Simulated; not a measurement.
InPd: response to strain

Consider InPd in the CsCl type structure (space group Pm-3m, No. 221; a = 3.3063 Å; relaxed with 0.1 eV smearing). Axes: x, y, z lie along the cube axes.

Strains are applied to the cell and any free atomic positions relax; under biaxial strain the out-of-plane vector relaxes too.

Computed with DFT with PBE, PAW potentials and a 420 eV plane-wave cutoff, no SOC.

Notes on the quantities. energy relative to the base: free energy F; pressure: mean of the normal stresses, compression positive.

```tsv
case	volume per atom	energy relative to the base	space group	pressure
base	18.07 Å³	0 meV/atom	Pm-3m (No. 221)	0.0 GPa
biaxial strain +4.15 %, plane normal [001], relaxed out of plane	18.52 Å³	+15 meV/atom	P4/mmm (No. 123)	-2.3 GPa
isotropic strain +2.12 %	19.25 Å³	+23 meV/atom	Pm-3m (No. 221)	-5.8 GPa
uniaxial strain ε_zz = −4.76 %	17.21 Å³	+19 meV/atom	P4/mmm (No. 123)	6.2 GPa
tensor shear ε_xy = −1.33 %	18.07 Å³	+1.7 meV/atom	Cmmm (No. 65)	0.1 GPa
tensor shear ε_xz = +1.11 %	18.07 Å³	+1.2 meV/atom	Cmmm (No. 65)	0.1 GPa
```

Stability against distortions was not tested. The final runs are not spin-polarised.
